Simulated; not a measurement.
Band offsets of KBr less NaI at a (001) junction, both in the rock salt type on the lattice of NaI, plain interfaces, from a 6/6 superlattice relaxed at PBE. Every level ran on that geometry; hybrids on coarser meshes.

Methods: PBE (plane waves to 420 eV, PAW); r2SCAN (plane waves to 500 eV, PAW); HSE06 (plane waves to 420 eV, PAW). Geometries and values that name no level are of the first. No spin–orbit coupling; PBE gaps are too small against experiment; with elements this heavy it can move edges by tenths of an eV. Its k-point mesh 5×5×1, Fermi–Dirac width 0.01 eV. HSE06 ran on meshes of its own (4×4×3, 4×4×1); its edges and gaps are taken over the mesh and over extra points off it, mostly where PBE has its edges.

| level | valence offset (eV) | conduction offset (eV) | alignment |
|---|---|---|---|
| PBE | -1.02 | -0.17 | type II |
| r2SCAN | -1.08 | -0.38 | type II |
| HSE06 edges, PBE line-up | ? | ? | ? |
| HSE06 | ? | ? | – |

**Question.** Fill in the missing entries.

**Answer.** 
- HSE06 edges, PBE line-up, valence offset (eV): -1.19
- HSE06 edges, PBE line-up, conduction offset (eV): -0.20
- HSE06 edges, PBE line-up, alignment: type II
- HSE06, valence offset (eV): -1.21
- HSE06, conduction offset (eV): -0.22

Against the last row, PBE's valence offset differs by +0.19 eV and its conduction offset by +0.05 eV (PBE less that row).
